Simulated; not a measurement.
Worked example: self-consistent single point of Nb2AsC (P6_3/mmc, 8 atoms in the cell) in the unnamed code.

Computed with LDA (PW92) with spin-orbit coupling, PAW files made with PBE (plane waves; the unnamed code).

```
CELL_PARAMETERS angstrom
      3.32535     0.00000     0.00000
     -1.66267     2.87983     0.00000
      0.00000     0.00000    11.81861
ATOMIC_POSITIONS crystal
  Nb 0.33333 0.66667 0.40533
  Nb 0.66667 0.33333 0.59467
  Nb 0.66667 0.33333 0.90533
  Nb 0.33333 0.66667 0.09467
  As 0.66667 0.33333 0.25000
  As 0.33333 0.66667 0.75000
  C  0.00000 0.00000 0.50000
  C  0.00000 0.00000 0.00000
```

Reference input (self-consistent single point, DFT, LDA (PW92), plane waves, PAW files made with PBE): kpoints.mp_grid.grid = 8 8 2; hamiltonian.xc = lda; hamiltonian.pseudopotentials = {kind: paw} (the program's default PAW files); scf.occupations.method = fermi_dirac; scf.occupations.width = 0.1 eV. This run's input differs from it in these lines:

Unnamed-code input:
```diff
@@ -19,3 +19,6 @@
   xc: lda
-  pseudopotentials: { paw: { folder: ./paw }, kind: paw }
+  pseudopotentials: { paw: { folder: ./paw }, kind: paw_fr }
+magnetization:
+  noncollinear: true
+  spin_orbit: true
 scf:
```

The program printed (abridged):

```
SCF iter   1: F=—  HF=-27819.782907 eV  |F-HF|=—  |Δ(HF+E_count)|=         —  Δρ=1.06e-1  dr2=2.43e1  dr2_m=0.00e0 (ungated)  ethr=3.10e-3  |M|=0.00e0 ∫|m|=0.00e0 μB  |m|>n=0.0e0 m-floor=0.0e0 τ_xc=0.0e0  β_m=0.30  ⟨swp⟩=5.6  Hψ=5120  notcnv=0  defer=6
all-band conjugate gradients solve this SCF's bands
preconditioner: auto → Kerker (q_TF=auto, 2.626 Å⁻¹)
spin=Noncollinear: Kerker preconditioning applied to the charge; magnetization (m_x, m_y, m_z) channels mix plain (no charge-response kernel on spin).
   [... lines left out ...]
SCF iter   9: F=—  HF=-27813.915554 eV  |F-HF|=—  |Δ(HF+E_count)|=   1.01e-4  Δρ=1.22e-5  dr2=2.01e-7  dr2_m=0.00e0 (ungated)  ethr=3.51e-9  |M|=0.00e0 ∫|m|=0.00e0 μB  |m|>n=0.0e0 m-floor=0.0e0 τ_xc=0.0e0  β_m=0.97  ⟨swp⟩=2.0  Hψ=1912  notcnv=0
SCF iter  10: F=-27813.915554 eV  HF=-27813.915554 eV  |F-HF|=7.74e-9  |Δ(HF+E_count)|=   3.33e-8  Δρ=2.03e-6  dr2=6.66e-9  dr2_m=0.00e0 (ungated)  ethr=1.11e-10  |M|=0.00e0 ∫|m|=0.00e0 μB  |m|>n=0.0e0 m-floor=0.0e0 τ_xc=0.0e0  ⟨swp⟩=5.2  Hψ=3597  notcnv=0
SCF 1 converged in 10 iterations: F = -27813.915554 eV  dr2 = 6.66e-9
Magnetization: |M| = 0.0000 μB,  M = (+0.0000, +0.0000, +0.0000) μB
Absolute magnetization: 0.0000 μB (∫|m|)
  site 0: m = (+0.0000, +0.0000, +0.0000) μB, |m| = 0.0000 μB  (R = 0.92 Å)
  site 1: m = (+0.0000, +0.0000, +0.0000) μB, |m| = 0.0000 μB  (R = 0.92 Å)
  site 2: m = (+0.0000, +0.0000, +0.0000) μB, |m| = 0.0000 μB  (R = 0.92 Å)
  site 3: m = (+0.0000, +0.0000, +0.0000) μB, |m| = 0.0000 μB  (R = 0.92 Å)
  site 4: m = (+0.0000, +0.0000, +0.0000) μB, |m| = 0.0000 μB  (R = 1.10 Å)
  site 5: m = (+0.0000, +0.0000, +0.0000) μB, |m| = 0.0000 μB  (R = 1.10 Å)
  site 6: m = (+0.0000, +0.0000, +0.0000) μB, |m| = 0.0000 μB  (R = 0.92 Å)
  site 7: m = (+0.0000, +0.0000, +0.0000) μB, |m| = 0.0000 μB  (R = 0.92 Å)
Free energy (F): -27813.915554 eV
   [... lines left out ...]
Fermi energy:    17.318028 eV
   [... lines left out ...]
  atom   8  C     -0.00000000    -0.00000000     0.00000000
--- Stress (GPa, compression-positive) ---
       -6.289214       0.000000       0.000000
        0.000000      -6.289214       0.000000
        0.000000       0.000000      -4.191366
  P = ⅓ Tr σ = -5.5899 GPa (-55.899 kbar)
  The stress holds the Pulay correction. Without it, at fixed plane waves, as pw.x and ABINIT print it: P = -5.6735 GPa
```

The run converged in 10 iterations. Against the reference run the pressure stays at -5.59 GPa and the largest force moves little (0.165 to 0.169 eV/Å).

The starting cell comes from a database of computed structures (which also holds hypothetical and non-ambient phases and stackings), without a prior relaxation at this level. Its lattice was rescaled by a random factor within 2.5 % of one. With a pressure of about -6 GPa the cell is away from its equilibrium volume at this level. The unnamed code's pressure includes its estimate of the finite-basis (Pulay) stress.
